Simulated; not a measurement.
This concerns the formation energy of V_Ru in Ru (hcp, P6₃/mmc). Reaction: 95 Ru (hcp) → cell A.

Cell A: a supercell of 96 sites of Ru (hcp, P6₃/mmc) with one empty Ru site amid 12 Ru; spin state with PBE: run without spin, k-point mesh 4×4×3.
```yaml
crystal:
  lattice:
    - [10.88774, 0.00000, 0.00000]
    - [-5.44387, 9.42906, 0.00000]
    - [0.00000, 0.00000, 12.88175]
  atoms:
    - { symbol: Ru, position: [0.99973, 0.99983, 0.00000] }
    - { symbol: Ru, position: [0.08329, 0.16671, 0.16664] }
    - { symbol: Ru, position: [0.00059, 0.00040, 0.33348] }
    - { symbol: Ru, position: [0.08328, 0.16672, 0.50000] }
    - { symbol: Ru, position: [0.00059, 0.00040, 0.66652] }
    - { symbol: Ru, position: [0.08329, 0.16671, 0.83336] }
    - { symbol: Ru, position: [0.00007, 0.24993, 0.00000] }
    - { symbol: Ru, position: [0.08367, 0.41684, 0.16678] }
    - { symbol: Ru, position: [0.99997, 0.25003, 0.33302] }
    - { symbol: Ru, position: [0.08303, 0.41651, 0.50000] }
    - { symbol: Ru, position: [0.99997, 0.25003, 0.66698] }
    - { symbol: Ru, position: [0.08367, 0.41684, 0.83322] }
    - { symbol: Ru, position: [0.00007, 0.50015, 0.00000] }
    - { symbol: Ru, position: [0.08329, 0.66657, 0.16664] }
    - { symbol: Ru, position: [0.99997, 0.49993, 0.33302] }
    - { symbol: Ru, position: [0.08328, 0.66657, 0.50000] }
    - { symbol: Ru, position: [0.99997, 0.49993, 0.66698] }
    - { symbol: Ru, position: [0.08329, 0.66657, 0.83336] }
    - { symbol: Ru, position: [0.99973, 0.74990, 0.00000] }
    - { symbol: Ru, position: [0.08313, 0.91657, 0.16670] }
    - { symbol: Ru, position: [0.00059, 0.75018, 0.33348] }
    - { symbol: Ru, position: [0.08387, 0.91694, 0.50000] }
    - { symbol: Ru, position: [0.00059, 0.75018, 0.66652] }
    - { symbol: Ru, position: [0.08313, 0.91657, 0.83330] }
    - { symbol: Ru, position: [0.25000, 0.00000, 0.00000] }
    - { symbol: Ru, position: [0.33343, 0.16687, 0.16670] }
    - { symbol: Ru, position: [0.25000, 0.00000, 0.33295] }
    - { symbol: Ru, position: [0.33306, 0.16613, 0.50000] }
    - { symbol: Ru, position: [0.25000, 0.00000, 0.66705] }
    - { symbol: Ru, position: [0.33343, 0.16687, 0.83330] }
    - { symbol: Ru, position: [0.25017, 0.25027, 0.00000] }
    - { symbol: Ru, position: [0.33410, 0.41704, 0.16754] }
    - { symbol: Ru, position: [0.24960, 0.24941, 0.33348] }
    - { symbol: Ru, position: [0.33417, 0.41744, 0.50000] }
    - { symbol: Ru, position: [0.24960, 0.24941, 0.66652] }
    - { symbol: Ru, position: [0.33410, 0.41704, 0.83246] }
    - { symbol: Ru, position: [0.25062, 0.50031, 0.00000] }
    - { symbol: Ru, position: [0.33410, 0.66706, 0.16754] }
    - { symbol: Ru, position: [0.25057, 0.50028, 0.33435] }
    - { symbol: Ru, position: [0.33417, 0.66672, 0.50000] }
    - { symbol: Ru, position: [0.25057, 0.50028, 0.66565] }
    - { symbol: Ru, position: [0.33410, 0.66706, 0.83246] }
    - { symbol: Ru, position: [0.25017, 0.74990, 0.00000] }
    - { symbol: Ru, position: [0.33343, 0.91657, 0.16670] }
    - { symbol: Ru, position: [0.24960, 0.75018, 0.33348] }
    - { symbol: Ru, position: [0.33306, 0.91694, 0.50000] }
    - { symbol: Ru, position: [0.24960, 0.75018, 0.66652] }
    - { symbol: Ru, position: [0.33343, 0.91657, 0.83330] }
    - { symbol: Ru, position: [0.50010, 0.99983, 0.00000] }
    - { symbol: Ru, position: [0.58343, 0.16671, 0.16664] }
    - { symbol: Ru, position: [0.49982, 0.00040, 0.33348] }
    - { symbol: Ru, position: [0.58343, 0.16672, 0.50000] }
    - { symbol: Ru, position: [0.49982, 0.00040, 0.66652] }
    - { symbol: Ru, position: [0.58343, 0.16671, 0.83336] }
    - { symbol: Ru, position: [0.50010, 0.25027, 0.00000] }
    - { symbol: Ru, position: [0.58294, 0.41704, 0.16754] }
    - { symbol: Ru, position: [0.49982, 0.24941, 0.33348] }
    - { symbol: Ru, position: [0.58328, 0.41744, 0.50000] }
    - { symbol: Ru, position: [0.49982, 0.24941, 0.66652] }
    - { symbol: Ru, position: [0.58294, 0.41704, 0.83246] }
    - { symbol: Ru, position: [0.50021, 0.50041, 0.00000] }
    - { symbol: Ru, position: [0.58333, 0.66667, 0.16690] }
    - { symbol: Ru, position: [0.50190, 0.50379, 0.33436] }
    - { symbol: Ru, position: [0.50190, 0.50379, 0.66564] }
    - { symbol: Ru, position: [0.58333, 0.66667, 0.83310] }
    - { symbol: Ru, position: [0.50021, 0.74979, 0.00000] }
    - { symbol: Ru, position: [0.58294, 0.91590, 0.16754] }
    - { symbol: Ru, position: [0.50190, 0.74810, 0.33436] }
    - { symbol: Ru, position: [0.58328, 0.91583, 0.50000] }
    - { symbol: Ru, position: [0.50190, 0.74810, 0.66564] }
    - { symbol: Ru, position: [0.58294, 0.91590, 0.83246] }
    - { symbol: Ru, position: [0.74969, 0.99938, 0.00000] }
    - { symbol: Ru, position: [0.83316, 0.16633, 0.16678] }
    - { symbol: Ru, position: [0.74972, 0.99943, 0.33435] }
    - { symbol: Ru, position: [0.83349, 0.16697, 0.50000] }
    - { symbol: Ru, position: [0.74972, 0.99943, 0.66565] }
    - { symbol: Ru, position: [0.83316, 0.16633, 0.83322] }
    - { symbol: Ru, position: [0.74985, 0.24993, 0.00000] }
    - { symbol: Ru, position: [0.83316, 0.41684, 0.16678] }
    - { symbol: Ru, position: [0.75007, 0.25003, 0.33302] }
    - { symbol: Ru, position: [0.83349, 0.41651, 0.50000] }
    - { symbol: Ru, position: [0.75007, 0.25003, 0.66698] }
    - { symbol: Ru, position: [0.83316, 0.41684, 0.83322] }
    - { symbol: Ru, position: [0.74969, 0.50031, 0.00000] }
    - { symbol: Ru, position: [0.83296, 0.66706, 0.16754] }
    - { symbol: Ru, position: [0.74972, 0.50028, 0.33435] }
    - { symbol: Ru, position: [0.83256, 0.66672, 0.50000] }
    - { symbol: Ru, position: [0.74972, 0.50028, 0.66565] }
    - { symbol: Ru, position: [0.83296, 0.66706, 0.83246] }
    - { symbol: Ru, position: [0.74959, 0.74979, 0.00000] }
    - { symbol: Ru, position: [0.83296, 0.91590, 0.16754] }
    - { symbol: Ru, position: [0.74621, 0.74810, 0.33436] }
    - { symbol: Ru, position: [0.83256, 0.91583, 0.50000] }
    - { symbol: Ru, position: [0.74621, 0.74810, 0.66564] }
    - { symbol: Ru, position: [0.83296, 0.91590, 0.83246] }
```

Reference: Ru (hcp, P6₃/mmc), 96 atoms in the cell, the relaxed perfect crystal repeated, atoms not moved again; spin state with PBE: run without spin, k-point mesh 4×4×3 on the run's own vectors.

Computed with an electronic-structure code (plane waves, PAW), the program's default PAW set, cutoff 420 eV. The structures are at rest with PBE, within the held lattices. Neutral cells; Fermi-Dirac smearing of at most 0.10 eV in the solids, energies taken to zero width. Larger cells are relaxed from a start prepared with the learned potential CHGNet, on a coarser mesh till forces fall under 0.03 eV/Å, which some starts already meet. A dispersion term (D3(BJ), or D4 for r2SCAN) was computed beside these levels and is taken off wherever the name lacks it. Space groups of crystals are read within 0.01 Å. No zero-point or thermal terms. Cells are local rest points, mostly with their start's symmetry. Values are for these cell sizes. Mesh and cell size may move defect energies by 0.1 eV or more. Cell A has symmetry P-6m2 within 0.02 Å and got no random move, so less symmetric positions, which may lie lower, weren't tried.

Q: Give the value at the level PBE.

A: 2.84 eV, for 95 Ru (hcp) → cell A.

The program is a quantum-chemistry and plane-wave code.
